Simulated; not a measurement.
A structure of (C)7/(BN)7 zinc blende (110) superlattice on C -2.0% off equilibrium:

```
CELL_PARAMETERS angstrom
      2.47496     0.00000     0.00000
      0.00000     3.50012     0.00000
      0.00000     0.00000    18.17831
ATOMIC_POSITIONS crystal
  C  0.00000 0.00000 0.00000
  C  0.50000 0.25000 0.00000
  C  0.50000 0.50000 0.07044
  C  0.00000 0.75000 0.07044
  C  0.00000 0.00000 0.14087
  C  0.50000 0.25000 0.14087
  C  0.50000 0.50000 0.21131
  C  0.00000 0.75000 0.21131
  C  0.00000 0.00000 0.28175
  C  0.50000 0.25000 0.28175
  C  0.50000 0.50000 0.35218
  C  0.00000 0.75000 0.35218
  C  0.00000 0.00000 0.42262
  C  0.50000 0.25000 0.42262
  B  0.50000 0.50000 0.49405
  N  0.00000 0.75000 0.49405
  B  0.00000 0.00000 0.56647
  N  0.50000 0.25000 0.56647
  B  0.50000 0.50000 0.63889
  N  0.00000 0.75000 0.63889
  B  0.00000 0.00000 0.71131
  N  0.50000 0.25000 0.71131
  B  0.50000 0.50000 0.78373
  N  0.00000 0.75000 0.78373
  B  0.00000 0.00000 0.85615
  N  0.50000 0.25000 0.85615
  B  0.50000 0.50000 0.92857
  N  0.00000 0.75000 0.92857
```

Level of theory: PBE (plane waves to 420 eV, PAW). Scalar-relativistic, without spin–orbit coupling. Its k-point mesh 10×7×2, Fermi–Dirac width 0.01 eV.

Task: What forces act on the atoms (eV/Å, in the order given), and what is the pressure?

Result: 
```csv
atom,Fx,Fy,Fz
C1,0.000,-0.220,0.234
C2,0.000,-0.893,0.343
C3,0.000,-0.428,0.178
C4,0.000,-0.257,-0.353
C5,0.000,-0.014,-0.056
C6,0.000,0.231,0.065
C7,0.000,-0.224,0.000
C8,0.000,0.056,0.000
C9,0.000,-0.014,0.056
C10,0.000,0.231,-0.065
C11,0.000,-0.428,-0.178
C12,0.000,-0.257,0.353
C13,0.000,-0.220,-0.234
C14,0.000,-0.893,-0.343
B15,0.000,-0.166,0.374
N16,0.000,1.355,-0.033
B17,0.000,0.058,-0.028
N18,0.000,0.502,0.368
B19,0.000,-0.342,-0.004
N20,0.000,0.208,-0.081
B21,0.000,-0.158,0.000
N22,0.000,0.259,0.000
B23,0.000,-0.342,0.004
N24,0.000,0.208,0.081
B25,0.000,0.058,0.028
N26,0.000,0.502,-0.368
B27,0.000,-0.166,-0.374
N28,0.000,1.355,0.033
```

Pressure: 17.01 GPa.
